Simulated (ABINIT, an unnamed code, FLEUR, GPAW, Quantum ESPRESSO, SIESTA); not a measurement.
## Code comparison for GaN (P6_3mc, 4 atoms in the cell)

Self-consistent single point.

```xyz
4
Lattice="3.1204 0.0000 0.0000 -1.5602 2.7023 0.0000 0.0000 0.0000 5.0807" Properties=species:S:1:pos:R:3 pbc="T T T"
Ga     1.5602     0.9008     2.5357
Ga     0.0000     1.8015     5.0760
N      1.5602     0.9008     4.4503
N      0.0000     1.8015     1.9099
```

All programs got the same cell, k-point mesh and kind of occupations (some realise fixed ones as a very narrow smearing) (in the unnamed code's words: kpoints.mp_grid.grid = 10 10 5; scf.occupations.method = fixed); potentials, basis and cutoffs are each program's usual ones.

| code | model | pressure (GPa) | largest force (eV/Å) | gap on the mesh (eV) | k-points | cutoff |
|---|---|---|---|---|---|---|
| SIESTA | GGA PBE, numerical atomic orbitals DZP, PseudoDojo PBE standard norm-conserving potentials (rewritten from UPF to PSML) | 22.92 | 0.032 | 2.422 | 260 | grid 400 Ry |
| unnamed code | PBE, default PAW files | 19.21 | 0.020 | 2.333 | 42 | default |
| ABINIT | PBE, PAW (JTH v2.0 PBE PAW) | 20.40 | 0.023 | 2.327 | 42 | 26 Ha |
| GPAW | PBE, GPAW PAW datasets PBE (gpaw-data 1.0.1) | – | 0.026 | 2.473 | 42 | 900 eV |
| Quantum ESPRESSO | PBE, PseudoDojo standard norm-conserving (PBE) pseudopotentials | 20.00 | 0.020 | 2.385 | 42 | 85 Ry |
| FLEUR | PBE, all-electron FLAPW (FLEUR), scalar-relativistic valence | – | – | 2.303 | 42 | Kmax 4.8 1/bohr |

A dash marks a value that a program does not give, or that is left out as unsure.

Gaps are read on the mesh.

The spread over the programs that give each value: pressure within 3.71 GPa; largest force within 0.012 eV/Å; gap on the mesh within 0.170 eV.

The starting cell comes from a database of computed structures (which also holds hypothetical and non-ambient phases and stackings), without a prior relaxation at this level. Its lattice was rescaled by a random factor within 2.5 % of one. On the unnamed code's run: In the base run, with a pressure of about 20 GPa the cell is away from its equilibrium volume at this level.

### Question
Why do the programs differ, and what cannot be compared?

### Answer
Differences of this kind can come from the potentials, where these differ, and from what each basis and cutoff leave unconverged. The valence holds different numbers of electrons (SIESTA 36, the unnamed code 36, ABINIT 36, GPAW 16, Quantum ESPRESSO 36, FLEUR 36). The zero of total energies and Fermi levels follows the potentials and each program's conventions, so they are not compared here. SIESTA uses small atom-centred bases, whose incompleteness enters pressures, forces and empty levels differently from a plane-wave cutoff. FLEUR treats all electrons, but the usual bases taken here (sphere radii, linearisation, local orbitals, empty states) were not tested for convergence, so the values are no reference for the others. The unnamed code's pressure is given at a fixed set of plane waves, as the other plane-wave codes print theirs; with its correction for the finite basis it is 19.75 GPa (the shift of 0.55 GPa shows how far the cutoff is from converged). The pressure of GPAW is left out: its cutoff lies under the one at which its stress was checked. The programs reduce the same mesh by symmetry to different extents, which changes the work and not the result. In the pressure, SIESTA (by 2.91) lies more than 1 GPa from the median of the plane-wave programs.

Left out of this page: CP2K (unsound by tests on forces, stress, charge or solver warnings).

Keys are those of the unnamed code.
